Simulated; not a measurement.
Base system: TaN in the rock salt structure (space group Fm-3m, No. 225; a = 4.3963 Å).

The other end (x = 1) is VN in the rock salt structure (space group Fm-3m, No. 225; weakly magnetic (sensitive to the mesh)): 8.63 Å³/atom, gap zero.

Level of theory: r2SCAN, PAW, cutoff 500 eV, spin-orbit coupling left out.

Before the change:

The magnetic state is not spin-polarised and the volume per atom comes out as 10.62 Å³. The largest site moment is 0.00 μB.

It is then changed as follows: a fraction x = 0.333 of the Ta sites is given to V, ordered in a cell of 6 atoms (starting symmetry P-3m1) and fully relaxed.

Tabulated Pauling electronegativity and covalent radius: Ta 1.50, 1.70 Å; V 1.63, 1.53 Å.

Starting cell:

```
CELL_PARAMETERS angstrom
     -2.15145     0.00000    -2.15145
      2.15145    -2.15145     0.00000
     -4.30291    -4.30291     4.30291
ATOMIC_POSITIONS crystal
  N  0.00000 0.00000 0.00000
  N  0.33333 0.66667 0.66667
  N  0.66667 0.33333 0.33333
  Ta 0.66667 0.33333 0.83333
  V  0.00000 0.00000 0.50000
  Ta 0.33333 0.66667 0.16667
```

**Question.** Estimate the effect on the magnetic state.

**Answer.** The magnetic state becomes ferromagnetic (base: not spin-polarised). With one V per cell, no antiferromagnetic order of the V atoms could form.

**Question.** Predict the new mean first-shell distances.

**Answer.** The mean first-shell distances amounts to Ta–N 2.180 Å (end compound 2.198 Å), V–N 2.164 Å (end compound 2.051 Å).

**Question.** Predict the new volume per atom.

**Answer.** The volume per atom drops by 0.34 Å³, from 10.62 Å³ to 10.28 Å³.

**Question.** What does the calculation give for the largest site moment after the change?

**Answer.** The largest site moment goes from zero to 1.73 μB.

The magnetic state is the one reached from the starting moments; the real material's order can differ, and small cells can't hold many antiferromagnetic ones. These are small ordered cells, not random alloys; other orderings at the same x differ. Whether these cells are dynamically stable was not tested. In pure VN, the moment set on V at the start (2 μB) fell to 0.30 μB. Real VN is a metal without magnetic order, and r2SCAN tends to overstate moments in metals, so the moment in Ta2VN3 may be too large as well. Spin-polarised in the final run: Ta2VN3 and VN; the other runs are not. This is not the structure that TaN has at room temperature and ambient pressure.
